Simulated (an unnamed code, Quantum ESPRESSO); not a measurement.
## ZrN (Fm-3m, 2 atoms in the cell) computed with different codes at matched settings

Zone-centre phonon calculation.

```
CELL_PARAMETERS angstrom
      0.00000     2.29000     2.29000
      2.29000     0.00000     2.29000
      2.29000     2.29000     0.00000
ATOMIC_POSITIONS crystal
  Zr 0.00000 0.00000 0.00000
  N  0.50000 0.50000 0.50000
```

Shared settings, as the unnamed code writes them: kpoints.mp_grid.grid = 12 12 12; scf.occupations.method = fermi_dirac; scf.occupations.width = 0.1 eV. Potentials and cutoffs stand in the table.

```tsv
code	model	highest zone-centre frequency (cm⁻¹)	cutoff
unnamed code	PBE, default PAW files	487	420 eV
Quantum ESPRESSO	PBE, GBRV 1.5 ultrasoft (PBE) pseudopotentials	487	40 Ry
```

The two programs give the same highest zone-centre frequency to the nearest cm⁻¹.

The starting cell has typed, rounded lattice constants, without a prior relaxation at this level.

Keys are those of the unnamed code.
